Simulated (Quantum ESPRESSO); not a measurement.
## Parameter sweep on InSb3 (Pm-3m, 4 atoms in the cell)

```
InSb3
1.0
    4.80637     0.00000     0.00000
    0.00000     4.80637     0.00000
    0.00000     0.00000     4.80637
In Sb
1 3
Cartesian
  0.00000   0.00000   0.00000
  2.40319   0.00000   2.40319
  0.00000   2.40319   2.40319
  2.40319   2.40319   0.00000
```

Base run A: PBEsol, GBRV 1.5 ultrasoft (PBESOL) pseudopotentials in Quantum ESPRESSO 7.5, self-consistent single point.

Its settings: ecutwfc = 40 Ry; ecutrho = 200 Ry; occupations = smearing; smearing = fermi-dirac; degauss = 0.0073499 Ry; potentials = {In: in_pbesol_v1.4.uspp.F.UPF, Sb: sb_pbesol_v1.4.uspp.F.UPF}; K_POINTS = automatic 9 9 9 0 0 0; conv_thr = 1e-09 Ry.

The starting cell comes from a database of computed structures (which also holds hypothetical and non-ambient phases and stackings), without a prior relaxation at this level. The run gives no clean gap (levels at the Fermi energy touch, overlap or are partly filled at this smearing), which alone does not show that the compound is a metal.

ΔF is the free energy per atom less that of run A. 

Runs:
- B: smearing: fermi-dirac → gaussian; degauss: 0.0073499 Ry → 0.0036749 Ry
- C: smearing: fermi-dirac → gaussian; degauss: 0.0073499 Ry → 0.0147 Ry
- D: degauss: 0.0073499 Ry → 0.0147 Ry
- E: smearing: fermi-dirac → methfessel-paxton
- F: smearing: fermi-dirac → methfessel-paxton; degauss: 0.0073499 Ry → 0.0147 Ry
- G: smearing: fermi-dirac → marzari-vanderbilt; degauss: 0.0073499 Ry → 0.0036749 Ry
- H: smearing: fermi-dirac → marzari-vanderbilt
- I: occupations: smearing → tetrahedra_opt; smearing: fermi-dirac → default; degauss: 0.0073499 Ry → default

| run | ΔF (meV/atom) | pressure (GPa) |
|---|---|---|
| A | 0.00 | -2.79 |
| B | 8.2 | -2.84 |
| C | 3.5 | -2.81 |
| D | -27.8 | -2.67 |
| E | 8.6 | -2.85 |
| F | 8.9 | -2.83 |
| G | 8.5 | -2.84 |
| H | 8.6 | -2.83 |
| I | 16.1 | -2.79 |

Run I should meet the runs with little smearing (B, G) on a dense k-mesh. That it lies well above them is an integration error of the 9 × 9 × 9 mesh, not a property of the crystal.

Run E against A: The free energy rises by 8.6 meV/atom and the pressure moves little (-2.79 to -2.85 GPa).

Run G against A: The free energy goes up by 8.5 meV/atom and the pressure moves little (-2.79 to -2.84 GPa).
